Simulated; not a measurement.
**What two half-layers a cell, second turned by 180° and shifted by [1/2, 1/2], start Pmc2_1 does to GeSe**

The parent structure is GeSe in the GeS type structure (space group Pnma, No. 62; a = 10.520 Å, b = 3.824 Å, c = 4.143 Å; layered, stacked along the Cartesian x axis).

One thing is altered: the double layers of GeSe are cut into halves, each a single sheet with one Ge and one Se atom per cell, and these sheets are restacked (two sheets a cell, second turned by 180° and shifted by [1/2, 1/2], start Pmc2_1; a/√3 is a third of the long diagonal of a hexagonal layer's cell, and shifts in brackets are in units of the in-plane vectors) and relaxed. The cut breaks the Ge–Se bonds that join the two halves of each double layer, so this is no restacking of whole GeSe layers. In the relaxation the sheets merged into a three-dimensional network of the WC type, in which each atom has six neighbours at 2.765 Å. The shifts below are therefore those of a change of structure type, not of stacking alone.

Method: PBEsol-D3(BJ) (PAW, no spin-orbit coupling). k-mesh 15×15×13 (Γ-centred); smearing 0.05 eV (Fermi–Dirac), for the changed cell.

| quantity | base | changed | shift |
|---|---|---|---|
| volume per atom | 20.83 Å³ | 20.56 Å³ | -0.27 Å³ |
| density | 6.04 g/cm³ | 6.12 g/cm³ | +0.08 g/cm³ |
| space group | Pnma (No. 62) | P-6m2 (No. 187) | – |
| shortest interatomic distance | 2.559 Å | 2.765 Å | +0.206 Å |
| energy relative to the base (σ→0) (to 0.01 eV only: unlike meshes or grids) | 0.00 eV/atom | +0.15 eV/atom | +0.15 eV/atom |
| band gap | 0.11 eV | zero | – |

Final structure:

```yaml
crystal:
  lattice:
    - [3.62135, 0.00000, 0.00000]
    - [-1.81068, 3.13618, 0.00000]
    - [0.00000, 0.00000, 3.61993]
  atoms:
    - { symbol: Ge, position: [0.66667, 0.33333, 0.00000] }
    - { symbol: Se, position: [0.33333, 0.66667, 0.50000] }
```

Cost of the whole job for the changed cell (relaxation, final SCF and bands): around 6 core-minutes (rough).

Stability against distortions was not tested. All final runs are without spin polarisation. The program warned that a D3 coordination switch lies within reach, so dispersion energies are less smooth here. The parent's small gap depends on the level of theory, and semilocal functionals such as PBEsol usually give gaps that are too small. The changed cell is a clear metal: its highest filled and lowest empty bands, by count, overlap by 3.4 eV.
